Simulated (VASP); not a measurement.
# MgO: transverse stress against strain

MgO (rock salt, Fm-3m, 9.327 Å³/atom and stress up to 0.24 GPa in the unstrained cell, cube axes along x, y and z) under an equal strain ε along x and y, with z held. PBEsol in VASP (plane waves, PAW), 600 eV, 12×12×12 Γ-centred mesh, Gaussian smearing 0.05 eV; ions are relaxed, or left where forces stay under 0.02 eV/Å, within the symmetry of each cell. Stress is positive for a compressed cell.

Here s stands for strain and y for stress zz.

| strain (%) | stress zz (GPa) |
|---|---|
| -1.50 | 2.59 |
| -1.00 | 1.62 |
| -0.50 | 0.68 |
| 0.00 | -0.24 |
| 0.50 | -1.15 |
| 1.00 | -2.03 |
| 1.50 | -2.90 |
| 3.00 | ? |

Q: Fit y against s with a straight line, and predict the withheld value at s = 3.00.

A: Means: s 0, y -0.204. About the means, the sum of products is -12.800 and the sum of squares of s is 7.0000; the slope is their ratio. Least squares gives y = -0.204 - 1.8286·s. Residuals (row less fit): 0.051, -0.005, -0.030, -0.036, -0.032, 0.003, 0.047; standard error 0.040 (degrees of freedom: 5). The slope gives the elastic constant 2C12 = 183 ± 2 GPa (± standard error of the fit, which holds the terms cut off). At the withheld row, y = -0.204 - 1.8286 × 3.0 = -5.690 GPa. The calculation gives -5.38 GPa, 0.310 GPa above the prediction (3.9 % of the range of y in the table). The row lies outside the fitted rows, so this is an extrapolation. From the scatter of the fitted rows alone, a prediction at this place has a standard error of 0.063 GPa, so the miss is 4.9 times that.

A polynomial of degree 2 through the 12 other runs of the series gives -5.38 there, so most of the miss is curvature that the fit leaves out. Rows are the converged runs of the series near zero and its far end, less any whose ions stayed unrelaxed beside relaxed ones; series whose fitted rows scatter by over a few per cent of the range, as at a crossing or softening among them, aren't shown in this form. Most that stay on the fit to the last digits aren't either.
